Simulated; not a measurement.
Results of PBE-D4 (PAW) for L1₂ (Cu3Au-type) Pd3Fe.

Run with plane-wave cutoff 520 eV, 14×14×14 k mesh, Fermi–Dirac smearing 0.05 eV, spin-polarised with parallel moments, scalar-relativistic PAW data made under PBE.

The cell is scaled about its equilibrium volume:

| V (Å³/atom) | P (GPa) | moment (μB per cell of 4 atoms) |
|---|---|---|
| 13.482 | 13.32 | 4.23 |
| 13.769 | 8.32 | 4.24 |
| 14.056 | 3.89 | 4.26 |
| 14.343 | -0.01 | 4.27 |
| 14.629 | -3.46 | 4.28 |
| 14.916 | -6.51 | 4.29 |
| 15.203 | -9.19 | 4.31 |

The program is a first-principles code.
